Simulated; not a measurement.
PbI₂ (R-3m, No. 166, 6 atoms in the cell; start mp-540789) was calculated with PBE0 (plane waves, PAW).

Settings: plane-wave cutoff 500 eV, 6×6×6 k mesh, gaussian smearing 0.02 eV, scalar-relativistic PAW data made under PBE.

Cell (relaxed with r²SCAN):

```cif
data_I4Pb2
_chemical_formula_sum 'Pb2 I4'
_space_group_name_H-M_alt 'P 1'
_space_group_IT_number 1
_cell_length_a 14.92111
_cell_length_b 14.92111
_cell_length_c 14.92111
_cell_angle_alpha 17.838
_cell_angle_beta 17.838
_cell_angle_gamma 17.838
loop_
_space_group_symop_operation_xyz
  'x, y, z'
loop_
_atom_site_label
_atom_site_type_symbol
_atom_site_fract_x
_atom_site_fract_y
_atom_site_fract_z
_atom_site_occupancy
Pb1 Pb 0.00000 0.00000 0.00000 1
Pb2 Pb 0.50000 0.50000 0.50000 1
I1 I 0.87565 0.87565 0.87565 1
I2 I 0.12435 0.12435 0.12435 1
I3 I 0.70898 0.70898 0.70898 1
I4 I 0.29102 0.29102 0.29102 1
```

Task: What does this level give for the band gap?

Result: 
band gap: 3.75 eV (on the SCF k mesh)

Note: cell and atoms aren't relaxed at this level (largest force component 0.07 eV/Å); the cell has widely spaced layers and the level no dispersion term, so their spacing and the moduli can rest on weak binding.

Spin–orbit coupling is not included; with these elements it can move the gap by several tenths of an eV or more.

Computed values are for the static lattice.

Cost on a shared machine: roughly 100 core-minutes.

A start named mp-… is a Materials Project structure, which need not be a measured phase.
